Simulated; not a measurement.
# BeS under a change: biaxial strain −0.50 %, plane normal [001], relaxed out of plane

The reference is BeS in the zinc blende structure (space group F-43m, No. 216; a = 4.8761 Å). Axes: x, y, z lie along the cube axes.

Now apply this change: biaxial strain −0.50 %, plane normal [001], relaxed out of plane (Cartesian); in-plane vectors clamped, the third vector and the atoms free.

All numbers come from Kohn–Sham DFT with the PBE functional, run with PAW and 420 eV plane waves, spin-orbit coupling left out. Settings: 12×12×12 k-points, 0.05 eV Fermi–Dirac smearing.

| quantity | base | changed | shift |
|---|---|---|---|
| volume per atom | 14.49 Å³ | 14.40 Å³ | -0.09 Å³ |
| space group | F-43m (No. 216) | I-4m2 (No. 119) | – |
| shortest interatomic distance | 2.111 Å | 2.107 Å | -0.004 Å |
| energy relative to the base (free energy F) | 0 meV/atom | +0.4 meV/atom | +0.4 meV/atom |
| pressure (mean of the normal stresses, compression positive) | 0.00 GPa | 0.58 GPa | +0.58 GPa |
| band gap | 3.15 eV | 3.09 eV | -0.052 eV |
| gap character | – | indirect, Γ → X | – |
| electron mass | 0.84 mₑ along k, 0.29 mₑ across (at X) | 0.83 mₑ along k, 0.29 mₑ across (at X) | – |
| valence-band top at Γ (three highest levels, from the VBM) | 0.00, 0.00, 0.00 eV | 0.00, 0.00, -0.05 eV | – |
| valley order (the lowest conduction-band minima on the path, energy above the VBM, named in the base's zone) | X along ⟨100⟩ 3.15 eV | X along [010] 3.09 eV; X along [001] 3.16 eV | – |
| out-of-plane strain | – | +0.38 % | – |

Final structure (turned so that z lies along the plane normal):

```yaml
crystal:
  lattice:
    - [3.43070, 0.00000, 0.00000]
    - [0.00000, 3.43070, 0.00000]
    - [1.71535, -1.71535, 2.44739]
  atoms:
    - { symbol: Be, position: [0.00000, 0.00000, 0.00000] }
    - { symbol: S, position: [0.75000, 0.75000, 0.50000] }
```

Masses are band curvatures over ±0.01 Å⁻¹ around the edge. Along k means along the line from Γ to the band edge. Stability against distortions was not tested. Labels are those of the standard path for the cell's own space group.
